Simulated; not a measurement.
A structure of (Ru,Co) alloy cell CoRu3 (hexagonal close-packed start) (started ferromagnetic) off equilibrium:

```yaml
crystal:
  lattice:
    - [-0.00160, -4.64727, -4.25515]
    - [0.00704, 4.64585, -4.25360]
    - [5.36290, 0.00570, 4.25095]
  atoms:
    - { symbol: Co, position: [0.57543, 0.41088, 0.24717], spin: 1.7 }
    - { symbol: Ru, position: [0.21569, 0.54425, 0.00040] }
    - { symbol: Ru, position: [0.69804, 0.04221, 0.00718] }
    - { symbol: Ru, position: [0.34012, 0.17450, 0.75952] }
    - { symbol: Ru, position: [0.45552, 0.77702, 0.49758] }
    - { symbol: Ru, position: [0.96321, 0.29543, 0.49252] }
    - { symbol: Ru, position: [0.09071, 0.92602, 0.24651] }
    - { symbol: Ru, position: [0.82775, 0.66534, 0.74845] }
    - { symbol: Ru, position: [0.53650, 0.21280, 0.49108] }
    - { symbol: Co, position: [0.17121, 0.33099, 0.24329], spin: 1.7 }
    - { symbol: Ru, position: [0.66039, 0.82499, 0.24609] }
    - { symbol: Co, position: [0.29070, 0.96084, 0.99842], spin: 1.7 }
    - { symbol: Co, position: [0.41381, 0.58433, 0.74953], spin: 1.7 }
    - { symbol: Ru, position: [0.92097, 0.08671, 0.75925] }
    - { symbol: Ru, position: [0.04743, 0.70446, 0.50322] }
    - { symbol: Ru, position: [0.79252, 0.45925, 0.00979] }
```

Method: PBE (plane waves to 420 eV, PAW). Spin–orbit coupling is left out. Its k-point mesh 6×6×6, Fermi–Dirac width 0.05 eV.

Task: What forces act on the atoms (eV/Å, in the order given), and what is the pressure?

Result: 
```tsv
atom	Fx	Fy	Fz
Co1	0.033	0.044	-0.363
Ru2	-0.062	0.328	0.471
Ru3	-0.405	-0.472	-0.509
Ru4	-0.570	0.089	0.016
Ru5	0.012	0.347	-0.673
Ru6	0.385	-0.203	0.748
Ru7	-0.054	0.135	0.786
Ru8	0.444	-0.271	0.036
Ru9	0.435	-0.377	0.338
Co10	0.007	0.261	0.213
Ru11	0.604	-0.185	-0.413
Co12	0.136	-0.025	0.193
Co13	0.185	-0.325	0.015
Ru14	-0.622	0.089	-0.069
Ru15	-0.280	0.682	-0.259
Ru16	-0.246	-0.117	-0.529
```

Pressure: -4.86 GPa.
